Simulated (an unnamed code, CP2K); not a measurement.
A CP2K input for a self-consistent single point of LaZnSbO (P4/nmm, 8 atoms in the cell) (DFT PBEsol, GPW, DZVP-MOLOPT-SR-GTH basis, GTH-PBE potentials (GTH_POTENTIALS)):

```
&GLOBAL
  PROJECT run
  RUN_TYPE ENERGY_FORCE
  PRINT_LEVEL LOW
&END GLOBAL
&FORCE_EVAL
  METHOD Quickstep
  STRESS_TENSOR ANALYTICAL
  &DFT
    BASIS_SET_FILE_NAME BASIS_MOLOPT
    BASIS_SET_FILE_NAME BASIS_MOLOPT_UCL
    POTENTIAL_FILE_NAME GTH_POTENTIALS
    &QS
      METHOD GPW
      EPS_DEFAULT 1E-10
    &END QS
    &MGRID
      CUTOFF 600
      REL_CUTOFF 50
      NGRIDS 5
    &END MGRID
    &SCF
      SCF_GUESS ATOMIC
      EPS_SCF 1E-6
      MAX_SCF 100
      ADDED_MOS 12
      &DIAGONALIZATION
        ALGORITHM STANDARD
      &END DIAGONALIZATION
      &MIXING
        METHOD BROYDEN_MIXING
        ALPHA 0.2
        NBUFFER 12
        BETA 1
      &END MIXING
      &SMEAR ON
        METHOD GAUSSIAN
        SIGMA [eV] 0.2
      &END SMEAR
    &END SCF
    &KPOINTS
      SCHEME MONKHORST-PACK 5 5 3
    &END KPOINTS
    &XC
      &XC_FUNCTIONAL
        &PBE
          PARAMETRIZATION PBESOL
        &END PBE
      &END XC_FUNCTIONAL
    &END XC
    &PRINT
      &MO
        EIGENVALUES T
        OCCUPATION_NUMBERS T
        NDIGITS 8
        FILENAME mo
        &EACH
          QS_SCF 0
        &END EACH
        ADD_LAST NUMERIC
      &END MO
      &MULLIKEN OFF
      &END MULLIKEN
    &END PRINT
  &END DFT
  &SUBSYS
    &CELL
      ABC 4.18300400 4.18300400 9.52203700
      ALPHA_BETA_GAMMA 90.00000000 90.00000000 90.00000000
      PERIODIC XYZ
    &END CELL
    &COORD
      SCALED
      La       0.00000000     0.50000000     0.88069000
      La       0.50000000     0.00000000     0.11931000
      Zn       0.00000000     0.00000000     0.50000000
      Zn       0.50000000     0.50000000     0.50000000
      Sb       0.50000000     0.00000000     0.68015000
      Sb       0.00000000     0.50000000     0.31985000
      O        0.50000000     0.50000000     0.00000000
      O        0.00000000     0.00000000     0.00000000
    &END COORD
    &KIND La
      BASIS_SET DZVP-MOLOPT-SR-GTH
      POTENTIAL GTH-PBE-q11
    &END KIND
    &KIND Zn
      BASIS_SET DZVP-MOLOPT-SR-GTH
      POTENTIAL GTH-PBE-q12
    &END KIND
    &KIND Sb
      BASIS_SET DZVP-MOLOPT-SR-GTH
      POTENTIAL GTH-PBE-q5
    &END KIND
    &KIND O
      BASIS_SET DZVP-MOLOPT-SR-GTH
      POTENTIAL GTH-PBE-q6
    &END KIND
  &END SUBSYS
  &PRINT
    &FORCES ON
    &END FORCES
    &STRESS_TENSOR ON
    &END STRESS_TENSOR
  &END PRINT
&END FORCE_EVAL
```

Q: Give the unnamed-code input for the same structure, mesh, smearing and functional.

A: One input that does it (others would too):

Unnamed-code input:
```yaml
# LaZnSbO
crystal:
  lattice:
    - [4.183004, 0.000000, 0.000000]
    - [0.000000, 4.183004, 0.000000]
    - [0.000000, 0.000000, 9.522037]
  atoms:
    - { symbol: La, position: [0.000000, 0.500000, 0.880690] }
    - { symbol: La, position: [0.500000, 0.000000, 0.119310] }
    - { symbol: Zn, position: [0.000000, 0.000000, 0.500000] }
    - { symbol: Zn, position: [0.500000, 0.500000, 0.500000] }
    - { symbol: Sb, position: [0.500000, 0.000000, 0.680150] }
    - { symbol: Sb, position: [0.000000, 0.500000, 0.319850] }
    - { symbol: O, position: [0.500000, 0.500000, 0.000000] }
    - { symbol: O, position: [0.000000, 0.000000, 0.000000] }
kpoints:
  mp_grid: { grid: [5, 5, 3] }
hamiltonian:
  xc: pbesol
  pseudopotentials: { paw: { folder: ./paw }, kind: paw }
scf:
  occupations: { method: gaussian, width: 0.2 }
output:
  forces: true
  eigenvalues: true
  stress: true
```

Basis, cutoffs, solver keys and any potentials are the target program's own. This input uses DFT, PBEsol, plane waves, PAW files made with PBE.

The starting cell comes from a database of computed structures (which also holds hypothetical and non-ambient phases and stackings), without a prior relaxation at this level. Its lattice was rescaled by a random factor within 2.5 % of one. For this run, on top of that: lattice scaled by 0.98.
